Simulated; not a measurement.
The starting structures come from a database of crystals and need not be the phases stable at ambient conditions.

 Where the default PAW files enter, the runs use the earlier of the program's two default sets.

Input:

```
AlP
1.0
    3.86348     0.00000     0.00000
    0.00000     6.34144     0.00000
    1.93174     0.00000     3.34587
Al P
2 2
Cartesian
  1.93174   6.34100   1.11529
  3.86348   3.17028   2.23058
  1.93174   3.96384   1.11529
  3.86348   0.79312   2.23058
```

Space group of this cell: P6_3mc, wurtzite. The cell is taken as given.

These are PBEsol (plane waves, PAW) values and carry that method's errors.

The current runs along the normal of the first two printed vectors; no spin-orbit coupling. Scaled by the factor s: the length along the current (ions clamped). Meshes 10×6×10 and 8×6 across the current in all rows.

| s | mean pressure (GPa) | slowest mid-gap decay constant κ (1/Å) |
|---|---|---|
| 0.97 | 2.7 | ? |
| 1.00 | -0.1 | 0.173 |
| 1.03 | -2.5 | 0.162 |

Take the slope of the slowest mid-gap decay constant κ against ln s from the two given rows, extrapolate to s = 0.97, and say what the run there gives.

Slope = (0.162 − 0.173) / ln 1.03 = -0.372 1/Å. The line gives 0.173 + (-0.372) × ln 0.97 = 0.184 1/Å. The run gives 0.170 1/Å, 0.014 1/Å under the line, 126 % of the predicted step.
